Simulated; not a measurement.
Start from InAs in the zinc blende structure (space group F-43m, No. 216).

```
InAs
1.0
    0.00000     3.01303     3.01303
    3.01303     0.00000     3.01303
    3.01303     3.01303     0.00000
In As
1 1
Direct
  0.00000   0.00000   0.00000
  0.25000   0.25000   0.25000
```

Cartesian axes are those of the cell as printed.

Calculations: LDA/PAW, no spin-orbit coupling.

Strains are applied to the cell and any free atomic positions relax.

One change was made to it. Results:

| quantity | base | after |
|---|---|---|
| pressure (mean of the normal stresses, compression positive) | 0.0 GPa | -1.7 GPa |
| energy relative to the base (free energy F) | 0 meV/atom | +6.3 meV/atom |
| shortest interatomic distance | 2.609 Å | 2.636 Å |

Q: Name the change that was made.
(A) uniaxial strain ε_zz = +2.00 %
(B) uniaxial strain ε_zz = +3.00 %
(C) uniaxial strain ε_zz = +0.50 %

A: B, uniaxial strain ε_zz = +3.00 %. For comparison, the energy relative to the base in the other runs: uniaxial strain ε_zz = +0.50 % gives +0.2 meV/atom; uniaxial strain ε_zz = +2.00 % gives +2.8 meV/atom.

All final runs use a Γ-centred 10×10×10 mesh. LDA gives unstrained InAs no gap, though the real crystal is a semiconductor. No phonon test of stability was made. All final runs are without spin polarisation.
